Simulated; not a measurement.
Consider P in the black-P type structure (space group Cmce, No. 64; a = 3.322 Å, b = 10.195 Å, c = 4.163 Å; layered, stacked along the Cartesian y axis).

It is then changed as follows: a free-standing slab of 2 layers (8 atoms, 4 a layer) is cut normal to the stacking axis, with 15 Å of vacuum and the in-plane cell relaxed.

Levels (PAW): PBE-D3(BJ) (420 eV, without spin-orbit coupling); r2SCAN (500 eV, scalar-relativistic without spin-orbit coupling); HSE06 (420 eV, scalar-relativistic without spin-orbit coupling); PBE+SOC (420 eV, spin-orbit coupling included).

One geometry, relaxed with PBE-D3(BJ), under each level:

The valence-band top lists the three highest levels at Γ (Kramers pairs under SOC), from the VBM.

```json
[
 {"level": "PBE-D3(BJ)", "band gap": "0.07 eV", "lowest conduction level above the VBM at special points": "Γ 0.07 eV; Z 0.75 eV; Y 1.47 eV; T 1.92 eV", "valence-band top at Γ": "0.00, -0.99, -2.26 eV"},
 {"level": "r2SCAN", "band gap": "0.20 eV", "lowest conduction level above the VBM at special points": "Γ 0.20 eV; Z 0.97 eV; Y 1.71 eV; T 2.14 eV", "valence-band top at Γ": "–"},
 {"level": "HSE06", "band gap": "?", "lowest conduction level above the VBM at special points": "?", "valence-band top at Γ": "–"},
 {"level": "PBE+SOC", "band gap": "0.07 eV", "lowest conduction level above the VBM at special points": "Γ 0.07 eV; Z 0.75 eV; Y 1.47 eV; T 1.91 eV", "valence-band top at Γ": "0.00, -0.99, -2.26 eV"}
]
```

Problem. Give the withheld HSE06 results.

Solution. 
- HSE06, band gap: 0.62 eV
- HSE06, lowest conduction level above the VBM at special points: Γ 0.62 eV; Z 1.37 eV; Y 2.17 eV

Single points use the geometry relaxed with PBE-D3(BJ). The spin-orbit shifts are approximate. No phonon test of stability was made. A zero or small gap of P can be the functional's error rather than a property of the material. The slab's special points all lie in the plane of the layers: Z is the zone edge along the short in-plane axis (3.31 Å), Y that along the long one (4.31 Å).
